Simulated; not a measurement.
Unnamed-code run on HfPd2 (I4mm, 3 atoms in the cell): self-consistent single point.

Method of the run: PBEsol, default PAW files made with PBE (plane waves; the unnamed code).

```
HfPd2
1.0
   -1.69453     1.69453     4.34401
    1.69453    -1.69453     4.34401
    1.69453     1.69453    -4.34401
Hf Pd
1 2
Direct
  0.00575   0.00575   0.00000
  0.33903   0.33903   0.00000
  0.66097   0.66097   0.00000
```

Reference input (self-consistent single point, DFT, PBEsol, plane waves, default PAW files made with PBE): basis.ecutwfc = 420 eV; kpoints.mp_grid.grid = 14 14 14; hamiltonian.xc = pbesol; hamiltonian.pseudopotentials = {kind: paw} (the program's default PAW files); scf.occupations.method = fermi_dirac; scf.occupations.width = 0.1 eV. This run's input differs from it in these lines:

Unnamed-code input:
```diff
@@ -13,3 +13,3 @@
   mp_grid:
-    grid: [14, 14, 14]
+    grid: [13, 13, 13]
 hamiltonian:
@@ -20,4 +20,3 @@
   occupations:
-    method: fermi_dirac
-    width: 0.1 eV
+    method: tetrahedron
 output:
```

Output (repeated stretches shortened):

```
SCF iter   1: F=—  HF=-29413.735673 eV  |F-HF|=—  |Δ(HF+E_count)|=         —  Δρ=9.41e-3  dr2=5.26e-2  ethr=1.77e-3  ⟨swp⟩=6.0  Hψ=26799  notcnv=0
all-band conjugate gradients solve this SCF's bands
preconditioner: auto → Kerker (q_TF=auto, 2.829 Å⁻¹)
SCF iter   2: F=—  HF=-29413.727710 eV  |F-HF|=—  |Δ(HF+E_count)|=   7.96e-3  Δρ=2.55e-3  dr2=1.71e-3  ethr=8.48e-5  ⟨swp⟩=2.2  Hψ=12148  notcnv=0  defer=268
SCF iter   3: F=—  HF=-29413.727681 eV  |F-HF|=—  |Δ(HF+E_count)|=   2.86e-5  Δρ=1.50e-3  dr2=7.26e-4  ethr=2.76e-6  ⟨swp⟩=2.9  Hψ=12935  notcnv=0  defer=268
   [... lines left out ...]
SCF iter   7: F=—  HF=-29413.727619 eV  |F-HF|=—  |Δ(HF+E_count)|=   1.42e-6  Δρ=3.67e-5  dr2=8.38e-7  ethr=2.43e-9  ⟨swp⟩=2.0  Hψ=13808  notcnv=0  defer=268
SCF iter   8: F=-29413.727620 eV  HF=-29413.727620 eV  |F-HF|=1.89e-8  |Δ(HF+E_count)|=   3.17e-7  Δρ=7.79e-6  dr2=3.16e-8  ethr=1.61e-10  ⟨swp⟩=5.0  Hψ=30327  notcnv=0
the band table was not solved further: it holds the bands as the self-consistency loop left them (on a frozen-density pass, as that pass's own solve left …
SCF 1 converged in 8 iterations: F = -29413.727620 eV  dr2 = 3.16e-8
Stability not checked (fill_not_monotonic)
Free energy (F): -29413.727620 eV
Internal energy: -29413.727630 eV  (E = F + TS)
E sigma→0 (E₀):  -29413.727620 eV
Entropy (-TS):   0.000010 eV (0.003 meV/atom)
Fermi energy:    20.745213 eV
--- Forces (eV/Å), atoms counted from 1 ---
  atom   1  Hf    -0.00000000    -0.00000000    -0.37414219
  atom   2  Pd     0.00000000     0.00000000     0.10893530
  atom   3  Pd    -0.00000000    -0.00000000     0.26524405
--- Stress (GPa, compression-positive) ---
       -1.046564      -0.000000       0.000000
       -0.000000      -1.046564      -0.000000
        0.000000      -0.000000      -1.621550
  P = ⅓ Tr σ = -1.2382 GPa (-12.382 kbar)
  The stress holds the Pulay correction. Without it, at fixed plane waves, as pw.x and ABINIT print it: P = -1.2915 GPa
```

The run converged in 8 iterations. Against the reference run the free energy rises by 9.7 meV/atom, nearly all of it because the reference's smearing is gone (its -TS of -0.056 eV per cell was about half offset by a higher internal energy): the energies extrapolated to zero smearing (E₀) are -29413.729 and -29413.728 eV. The pressure hardly changes (-1.20 to -1.24 GPa) and the largest force moves little (0.377 to 0.374 eV/Å).

The starting cell comes from a database of computed structures (which also holds hypothetical and non-ambient phases and stackings), without a prior relaxation at this level. Its lattice was rescaled by up to half a per cent. One atom was moved a little off its site on purpose. Spin polarisation is off. The unnamed code's pressure includes its estimate of the finite-basis (Pulay) stress.

Cost on one core of a shared machine: roughly 30 s.
